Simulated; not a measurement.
Element substitutions in Sb

The parent structure is Sb in the A7 type structure (space group R-3m, No. 166; a = 4.3279 Å, c = 11.3443 Å (hexagonal axes)).

Each row replaces one element on all its sites; cell and atoms are relaxed.

Method: DFT with r2SCAN+rVV10, PAW potentials and a 500 eV plane-wave cutoff, without spin-orbit coupling. Fe is ferromagnetic (2.8 µB per atom); the other rows are non-magnetic. Cr and Te relaxed to rhombohedral cells with one atom each, so they keep the space group R-3m but not the A7 structure.

```tsv
variant	volume per atom	space group
base	30.67 Å³	R-3m (No. 166)
Sb → Cr	11.59 Å³	R-3m (No. 166)
Sb → As	21.92 Å³	R-3m (No. 166)
Sb → Fe	[?]	Fm-3m (No. 225)
Sb → Te	[?]	R-3m (No. 166)
```

Question: Complete the table.

Answer: 
- Sb → Fe, volume per atom: 12.01 Å³
- Sb → Te, volume per atom: 31.81 Å³

Other magnetic orders were not ruled out. Swap products start from the parent's structure and symmetry; they can be hypothetical, and stability was not tested. Cr was started with moments but lost them. The Fe and Cr cells here are not these metals' bcc ground-state structure, and the Te cell is not tellurium's ground-state structure of helical chains.
